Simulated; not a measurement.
Consider the energy of configuration A over configuration B. The value is E(A) − E(B).

Cell A: a slab of Cu (fcc, Fm-3m) cut along (111), 46 atoms, hexagonal cell of 7.70 Å (51.3 Å²), symmetry Cm within 0.02 Å, 10.2 Å thick under 16 Å of vacuum, in-plane vectors held at the crystal's; planes from bottom to top: Cu9 × 4 | Cu8 | CuI, its two faces unlike (dipole correction applied); Cu missing from the crystal's sites; added, foreign or displaced atoms, above the top plane: I bound to 4 Cu at 2.71–3.02 Å; Cu bound to 3 Cu at 2.38–2.41 Å; spin state with PBE: run without spin, k-point mesh 6×6×1.
```yaml
crystal:
  lattice:
    - [7.69821, 0.00000, 0.00000]
    - [3.84911, 6.66685, 0.00000]
    - [0.00000, 0.00000, 26.33829]
  atoms:
    - { symbol: Cu, position: [0.88836, 0.22191, 0.30465] }
    - { symbol: Cu, position: [0.22169, 0.22169, 0.30467] }
    - { symbol: Cu, position: [0.55534, 0.22134, 0.30489] }
    - { symbol: Cu, position: [0.88822, 0.55537, 0.30513] }
    - { symbol: Cu, position: [0.22134, 0.55534, 0.30489] }
    - { symbol: Cu, position: [0.55526, 0.55526, 0.30473] }
    - { symbol: Cu, position: [0.88825, 0.88825, 0.30503] }
    - { symbol: Cu, position: [0.22191, 0.88836, 0.30465] }
    - { symbol: Cu, position: [0.55537, 0.88822, 0.30513] }
    - { symbol: Cu, position: [0.99985, 0.99985, 0.38343] }
    - { symbol: Cu, position: [0.33192, 0.00020, 0.38372] }
    - { symbol: Cu, position: [0.66623, 0.99982, 0.38394] }
    - { symbol: Cu, position: [0.00020, 0.33192, 0.38372] }
    - { symbol: Cu, position: [0.33280, 0.33280, 0.38334] }
    - { symbol: Cu, position: [0.66593, 0.33256, 0.38347] }
    - { symbol: Cu, position: [0.99982, 0.66623, 0.38394] }
    - { symbol: Cu, position: [0.33256, 0.66593, 0.38347] }
    - { symbol: Cu, position: [0.66627, 0.66627, 0.38343] }
    - { symbol: Cu, position: [0.11001, 0.11001, 0.46345] }
    - { symbol: Cu, position: [0.44308, 0.11141, 0.46236] }
    - { symbol: Cu, position: [0.77872, 0.11063, 0.46267] }
    - { symbol: Cu, position: [0.11141, 0.44308, 0.46236] }
    - { symbol: Cu, position: [0.44360, 0.44360, 0.46245] }
    - { symbol: Cu, position: [0.77726, 0.44400, 0.46212] }
    - { symbol: Cu, position: [0.11063, 0.77872, 0.46267] }
    - { symbol: Cu, position: [0.44400, 0.77726, 0.46212] }
    - { symbol: Cu, position: [0.77708, 0.77708, 0.46242] }
    - { symbol: Cu, position: [0.88672, 0.22333, 0.54280] }
    - { symbol: Cu, position: [0.22308, 0.22308, 0.54238] }
    - { symbol: Cu, position: [0.55391, 0.22134, 0.54135] }
    - { symbol: Cu, position: [0.89115, 0.55332, 0.54083] }
    - { symbol: Cu, position: [0.22134, 0.55391, 0.54135] }
    - { symbol: Cu, position: [0.55420, 0.55420, 0.54094] }
    - { symbol: Cu, position: [0.88828, 0.88828, 0.54197] }
    - { symbol: Cu, position: [0.22333, 0.88672, 0.54280] }
    - { symbol: Cu, position: [0.55332, 0.89115, 0.54083] }
    - { symbol: Cu, position: [0.99950, 0.99950, 0.62100] }
    - { symbol: Cu, position: [0.33293, 0.99694, 0.62041] }
    - { symbol: Cu, position: [0.66418, 0.00252, 0.62021] }
    - { symbol: Cu, position: [0.99694, 0.33293, 0.62041] }
    - { symbol: I, position: [0.36429, 0.36429, 0.67978] }
    - { symbol: Cu, position: [0.66729, 0.33151, 0.62052] }
    - { symbol: Cu, position: [0.00252, 0.66418, 0.62021] }
    - { symbol: Cu, position: [0.33151, 0.66729, 0.62052] }
    - { symbol: Cu, position: [0.66444, 0.66444, 0.61839] }
    - { symbol: Cu, position: [0.77178, 0.77178, 0.69036] }
```

Cell B: a slab of Cu (fcc, Fm-3m) cut along (111), 46 atoms, hexagonal cell of 7.70 Å (51.3 Å²), symmetry P3m1 within 0.02 Å, 10.6 Å thick under 16 Å of vacuum, in-plane vectors held at the crystal's; planes from bottom to top: Cu9 × 5 | I, its two faces unlike (dipole correction applied); added, foreign or displaced atoms, above the top plane: I bound to 3 Cu at 2.68 Å; spin state with PBE: run without spin, k-point mesh 6×6×1.
```
Cu45I
1.0
    7.69821     0.00000     0.00000
    3.84911     6.66685     0.00000
    0.00000     0.00000    26.55392
Cu I
45 1
Direct
  0.88886   0.22224   0.30251
  0.22224   0.22224   0.30251
  0.55545   0.22243   0.30271
  0.88889   0.55555   0.30259
  0.22243   0.55545   0.30271
  0.55545   0.55545   0.30271
  0.88889   0.88889   0.30259
  0.22224   0.88886   0.30251
  0.55555   0.88889   0.30259
  0.00029   0.00029   0.38073
  0.33275   0.00029   0.38073
  0.66674   0.99986   0.38069
  0.00029   0.33275   0.38073
  0.33332   0.33332   0.38080
  0.66670   0.33332   0.38080
  0.99986   0.66674   0.38069
  0.33332   0.66670   0.38080
  0.66674   0.66674   0.38069
  0.11111   0.11111   0.45989
  0.44450   0.11108   0.45892
  0.77775   0.11108   0.45892
  0.11108   0.44450   0.45892
  0.44444   0.44444   0.45894
  0.77775   0.44450   0.45892
  0.11108   0.77775   0.45892
  0.44450   0.77775   0.45892
  0.77778   0.77778   0.45899
  0.88595   0.22369   0.53771
  0.22369   0.22369   0.53771
  0.55489   0.22356   0.53759
  0.88914   0.55505   0.53699
  0.22356   0.55489   0.53759
  0.55489   0.55489   0.53759
  0.88914   0.88914   0.53699
  0.22369   0.88595   0.53771
  0.55505   0.88914   0.53699
  0.99995   0.99995   0.61477
  0.33344   0.99995   0.61477
  0.66819   0.99695   0.61460
  0.99995   0.33344   0.61477
  0.33019   0.33019   0.61695
  0.67295   0.33019   0.61695
  0.99695   0.66819   0.61460
  0.33019   0.67295   0.61695
  0.66819   0.66819   0.61460
  0.44444   0.44444   0.70004
```

Computed with an electronic-structure code (plane waves, PAW), its PAW set soft_1, cutoff 420 eV, 500 eV for r2SCAN. The structures are at rest with PBE, within the held lattices; other levels are single points on them. Neutral cells; Fermi-Dirac smearing of at most 0.10 eV in the solids, energies taken to zero width. The lattices are those relaxed with PBE, so at other levels the solids can be strained, which adds to the spread. Larger cells are relaxed from a start prepared with the learned potential CHGNet, on a coarser mesh till forces fall under 0.03 eV/Å, which some starts already meet. A dispersion term (D3(BJ), or D4 for r2SCAN) was computed beside these levels and is taken off wherever the name lacks it. Space groups of crystals are read within 0.01 Å. Nuclei at rest; no vibrational terms. No structure search was made; lower ones may exist. Spin-orbit coupling is left out. No Hubbard U is applied. No correction for cell size. Cell A has symmetry Cm within 0.02 Å and got no random move, so less symmetric positions, which may lie lower, weren't tried. Cell B has symmetry P3m1 within 0.02 Å and got no random move, so less symmetric positions, which may lie lower, weren't tried.

Task: Predict the value from PBE.

Result: 1.47 eV for A less B, so B lies lower.

Task: How does the value move with the functional?

Result: 
```csv
Functional,value (eV),less PBE
r2SCAN,1.64,0.17
```

The levels shown span 0.17 eV, from PBE (1.47) to r2SCAN (1.64).

The program is a first-principles code.
